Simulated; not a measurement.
A 63-atom cell of B vacancy + O on the N site + O on the N site in zinc-blende BN, charge −1, off equilibrium (a step of a relaxation). Calculation: PBE, PAW (plane waves to 420 eV). 2×2×2 shifted k-points, no spin polarisation. The relaxation began from host sites, with small random moves.

```
63
Lattice="7.250 0.000 0.000 0.000 0.000 -7.250 0.000 7.250 0.000" Properties=species:S:1:pos:R:3 pbc="T T T"
B      0.028     1.768    -1.842
B      1.871     1.823     0.009
B      1.764     0.025    -1.837
N      0.954     2.702    -0.939
N      0.879     0.934    -2.673
N      2.680     0.875    -0.940
N      2.711     2.716    -2.716
B     -0.025     3.606    -0.051
B     -0.037     5.471    -1.779
B      1.853     5.479     0.014
B      1.807     3.632    -1.813
O      0.945     6.321    -0.866
N      0.873     4.481    -2.719
N      2.685     4.577    -0.887
N      2.699     6.385    -2.680
B     -0.012     0.044    -3.586
B      0.035     1.768    -5.418
B      1.810     1.812    -3.634
B      1.756    -0.021    -5.437
N      0.929     2.728    -4.476
O      0.890     0.853    -6.320
N      2.732     0.901    -4.589
N      2.717     2.740    -6.288
B      0.005     3.631    -3.621
B      0.007     5.462    -5.383
B      1.817     5.444    -3.629
B      1.817     3.617    -5.436
N      0.852     6.348    -4.506
N      0.901     4.501    -6.292
N      2.712     4.529    -4.536
N      2.741     6.293    -6.367
B      3.588     0.008     0.046
B      3.665     1.839    -1.849
B      5.394     1.774    -0.016
B      5.430     0.056    -1.792
N      4.536     2.717    -0.899
N      4.524     0.907    -2.713
N      6.328     0.913    -0.849
N      6.348     2.718    -2.711
B      3.623     3.623     0.009
B      3.640     5.411    -1.864
B      5.425     5.495     0.009
B      5.440     3.633    -1.811
N      4.523     6.296    -0.942
N      4.539     4.527    -2.720
N      6.334     4.537    -0.965
N      6.370     6.335    -2.666
B      3.630     0.007    -3.627
B      3.666     1.804    -5.480
B      5.430     1.813    -3.619
B      5.429     0.050    -5.470
N      4.540     2.721    -4.532
N      4.584     0.901    -6.370
N      6.393     0.913    -4.564
N      6.302     2.677    -6.354
B      3.626     3.624    -3.616
B      3.580     5.475    -5.451
B      5.432     5.431    -3.622
B      5.443     3.622    -5.444
N      4.538     6.341    -4.537
N      4.526     4.536    -6.349
N      6.335     4.528    -4.534
N      6.403     6.336    -6.341
```

Question: Which atoms (counted from 1) feel the largest forces, and how much energy is released by the end of this relaxation?

Answer: 
```
atom     Fx     Fy     Fz  size (eV/Å)
----  -----  -----  -----  -----------
B1    -3.15   0.88   3.74         4.97
B51    3.26  -3.23  -0.80         4.65
N38   -1.10   1.35  -3.89         4.26
N63   -3.27  -1.35   1.81         3.97
B25   -2.39   0.12  -2.92         3.78
N53   -3.70   0.06   0.69         3.76
```
Relaxation lowers the energy by 4.11 eV.
